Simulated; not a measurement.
MoSi2: response to strain and stress

Start from MoSi$_{2}$ (space group I4/mmm, No. 139).

```yaml
crystal:
  lattice:
    - [-1.60086, 1.60086, 3.90929]
    - [1.60086, -1.60086, 3.90929]
    - [1.60086, 1.60086, -3.90929]
  atoms:
    - { symbol: Mo, position: [0.00000, 0.00000, 0.00000] }
    - { symbol: Si, position: [0.33530, 0.33530, 0.00000] }
    - { symbol: Si, position: [0.66470, 0.66470, 0.00000] }
```

Cartesian axes are those of the cell as printed.

Strains are applied to the cell and any free atomic positions relax; under stress the whole cell relaxes.

Method: r2SCAN, no SOC.

Candidates:
(a) uniaxial stress, 1 GPa tension along z
(b) isotropic strain −3.12 %
(c) tensor shear ε_yz = +0.98 %
(d) tensor shear ε_yz = −1.29 %

Notes on the quantities. energy relative to the base: free energy F.

Problem. Order them by energy relative to the base, lowest first.

Solution. (a) uniaxial stress, 1 GPa tension along z (+0.1 meV/atom), (c) tensor shear ε_yz = +0.98 % (+3.4 meV/atom), (d) tensor shear ε_yz = −1.29 % (+5.9 meV/atom), (b) isotropic strain −3.12 % (+89 meV/atom)

Without a gap, meshes like the base's 14×14×14 leave anisotropic stresses uncertain by several tenths of a GPa, and small strain energies with them. Beyond what the load breaks, stability against distortions was not tested. The final runs are not spin-polarised.
